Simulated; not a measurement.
## What isotropic strain +4.73 % does to FeSi

Consider FeSi (space group P2_13, No. 198; a = 4.4480 Å; non-magnetic).

It is then changed as follows: an isotropic linear strain of +4.73 %; the atoms relax in the strained cell.

Calculations: PBE/PAW, no spin-orbit coupling. Γ-centred 11×11×11 mesh, Fermi–Dirac width 0.05 eV.

Volume per atom: 12.64 Å³ (base 11.00 Å³)
Space group: P2_13 (No. 198) (base P2_13 (No. 198))
Shortest interatomic distance: 4.424 bohr (base 4.299 bohr)
Energy relative to the base (free energy F): +125 meV/atom
Pressure: -21.28 GPa (base 0.00 GPa)
Band gap: 0.17 eV (uncertain: the edges found look like a band crossing or inverted bands; both cells) (base 0.16 eV)
Largest internal atomic displacement: 0.072 Å

Whether these cells are dynamically stable was not tested. Starting moments died away, wholly or in part, for the base; another magnetic solution may exist. All final runs are without spin polarisation. The strained cell was never tried with moments, though expansion favours magnetism, so its energy, pressure and gap hold for the non-magnetic state only. The zero or small gap of FeSi can change with the level of theory.
